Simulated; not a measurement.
VPbO3, magnetic orders

Start from VPbO₃ (space group P4mm, No. 99; a = 3.775 Å, c = 4.751 Å; ferromagnetic).

Each order is relaxed in cell and atoms; arrows give the starting signs on the magnetic atoms.

All numbers come from Kohn–Sham DFT with the PBEsol+U (U_eff on d states: V 3.25 eV) functional, run with PAW and 420 eV plane waves, no spin-orbit coupling.

Notes on the quantities. gap character: in this cell's own zone, which can be folded; energy relative to the base: σ→0; to 0.01 eV only: unlike meshes or grids; space group: of the atoms, moments ignored.

```json
[
 {"variant": "base", "band gap": "1.23 eV", "gap character": "–", "energy relative to the base": "0 meV/atom", "volume per atom": "13.54 Å³", "space group": "P4mm (No. 99)"},
 {"variant": "↑↓ start, q = (0, 0, 1/2), 10 atoms", "band gap": "1.53 eV", "gap character": "indirect, A → X–M (86 % along)", "energy relative to the base": "0 meV/atom", "volume per atom": "13.53 Å³", "space group": "P4mm (No. 99)"},
 {"variant": "non-magnetic", "band gap": "zero", "gap character": "–", "energy relative to the base": "+0.14 eV/atom", "volume per atom": "12.87 Å³", "space group": "P4mm (No. 99)"},
 {"variant": "↑↓ start, q = (1/2, 1/2, 0), 10 atoms", "band gap": "1.88 eV", "gap character": "indirect, M–Γ (14 % along) → Z", "energy relative to the base": "-3 meV/atom", "volume per atom": "13.47 Å³", "space group": "P4mm (No. 99)"},
 {"variant": "↑↓ start, q = (0, 1/2, 0), 10 atoms", "band gap": "1.56 eV", "gap character": "indirect, R → k = (1/3, 0, 0) in the run's primitive reciprocal basis", "energy relative to the base": "-2 meV/atom", "volume per atom": "13.50 Å³", "space group": "Pmm2 (No. 25)"},
 {"variant": "↑↓ start, q = (0, 1/2, 1/2), 10 atoms", "band gap": "1.59 eV", "gap character": "indirect, Z–A₀ (20 % along) → Z", "energy relative to the base": "-2 meV/atom", "volume per atom": "13.51 Å³", "space group": "Pmm2 (No. 25)"},
 {"variant": "↑↓ start, q = (1/2, 1/2, 1/2), 10 atoms", "band gap": "1.94 eV", "gap character": "indirect, k = (0.111, -0.111, 0.444) in the run's primitive reciprocal basis → Γ", "energy relative to the base": "-3 meV/atom", "volume per atom": "13.48 Å³", "space group": "P4mm (No. 99)"}
]
```

The magnetic state is the one reached from the starting moments; the real material's order can differ, and small cells can't hold many antiferromagnetic ones. Spin-orbit coupling, missing from the scalar runs, can matter with Pb. Whether these cells are dynamically stable was not tested. Where the two band edges lie in opposite spin channels, the gap is a spin-flip gap. Spin-polarised in the final run: ↑↓ start, q = (0, 0, 1/2), 10 atoms, base, ↑↓ start, q = (1/2, 1/2, 0), 10 atoms, ↑↓ start, q = (0, 1/2, 0), 10 atoms, ↑↓ start, q = (0, 1/2, 1/2), 10 atoms and ↑↓ start, q = (1/2, 1/2, 1/2), 10 atoms; the other runs are not. The U values are a database's picks, fitted on other projectors than the ortho-atomic ones used here. Labels are those of the standard path for the cell's own space group.
